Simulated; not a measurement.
The parent structure is MgTe in the wurtzite structure (space group P6_3mc, No. 186; a = 4.509 Å, c = 7.338 Å). Axes: x lies along a and z along c of the hexagonal cell.

Structures relaxed with LDA (PAW; 420 eV plane waves; scalar-relativistic without spin-orbit coupling).

Base:

Simulated powder pattern, Cu Kα, λ = 1.54184 Å (kinematic, ideal powder, no thermal factors, no anomalous dispersion; the 10 strongest lines at most, above 2 %, up to 2θ = 90°):

```tsv
2θ (°)	I/Imax (%)	hkl
22.77	45	(100)
24.26	37	(002)
25.85	100	(101)
33.52	24	(102)
39.99	41	(110)
43.67	43	(103)
47.33	36	(112)
48.23	18	(201)
60.69	16	(203)
75.19	17	(213)
```

After one change:

Simulated powder pattern, Cu Kα, λ = 1.54184 Å (kinematic, ideal powder, no thermal factors, no anomalous dispersion; the 10 strongest lines at most, above 2 %, up to 2θ = 90°):

```csv
2θ (°),I/Imax (%)
22.77,45
23.97,37
25.78,100
33.30,24
39.99,40
43.28,44
47.16,35
48.19,18
60.38,16
74.91,17
```

Problem. What was done to the base?
A. uniaxial strain ε_zz = +0.60 %
B. uniaxial strain ε_zz = +1.20 %
C. uniaxial strain ε_zz = +3.00 %
D. uniaxial strain ε_zz = +2.40 %

Solution. B, uniaxial strain ε_zz = +1.20 %. Its volume per atom is 32.69 Å³ against 32.30 Å³, and its space group is P6_3mc (No. 186).

Stability against distortions was not tested.
